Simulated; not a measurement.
# C on the 1x1 (0001) surface of hexagonal WC (cut with top plane W), one in a 2x2 cell, started at the site 'bridge W-W (span 2.9 Å)'

Computed with PBE (plane waves to 420 eV, PAW).

Set-up: 29 atoms, 8.4 Å thick at the start under the adsorbate (thin: gaps and levels are the slab's own); mesh 6x6x1; 0.1 eV smearing; dipole correction on; 12 atoms held, the rest relaxed; symmetry of the start imposed; no spin, no spin-orbit, no U, no dispersion correction. At the end it is bonded to 3 W. In PBE it is, or lies within 0.03 eV of, the lowest of the starts that converged.

- adsorption energy against an atom of graphite: 0.28 eV
- work function of the top face: 5.42 eV
- change of the work function: 0.52 eV
- change of the step from the bottom to the top vacuum level, against the clean slab: 0.50 eV
- energy released by relaxation: 3.03 eV
- height of the binding atom over the mean of the host atoms within 0.3 Å of the top one: 1.176 Å
- nearest host atoms of the binding atom: W at 2.03 Å, W at 2.03 Å, W at 2.03 Å
- largest move of a host atom: 0.05 Å
- note: the adsorbate left its starting site by 0.8 Å
- cost: around 27 core-minutes (rough)

A negative adsorption energy means that the adsorbate is more stable on the surface than in its reference.
